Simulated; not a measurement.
MoN (P6₃/mmc, No. 194, 8 atoms in the cell; start mp-1078389; a measured phase of this formula has another space group) was calculated with r²SCAN (PAW).

Numerical settings: plane-wave cutoff 560 eV, 24×24×6 k mesh (along the axes of the cell as run), Fermi–Dirac smearing 0.05 eV, no spin polarisation, scalar-relativistic PAW data made under PBE.

Cell (relaxed at this level):

```xyz
8
Lattice="2.8464 0.0000 0.0000 -1.4232 2.4651 0.0000 0.0000 0.0000 11.3874" Properties=species:S:1:pos:R:3 pbc="T T T"
Mo     0.0000     0.0000     2.8469
Mo     0.0000     0.0000     8.5406
Mo     0.0000     0.0000     5.6937
Mo     0.0000     0.0000     0.0000
N      0.0000     1.6434     4.2138
N      1.4232     0.8217     7.1736
N      1.4232     0.8217     9.9075
N      0.0000     1.6434     1.4799
```

Estimate the bulk modulus B0 that the calculation returns.


- bulk modulus B0: 370 GPa

The run finds no gap.

Note: the bulk modulus is −V dP/dV from two relaxed cells at ±2 % in volume; the relaxation could not lower the start's symmetry, so the cell can be a saddle point above a distorted one.

Static lattice: no zero-point or thermal effects.

A start named mp-… is a Materials Project structure, which need not be a measured phase.
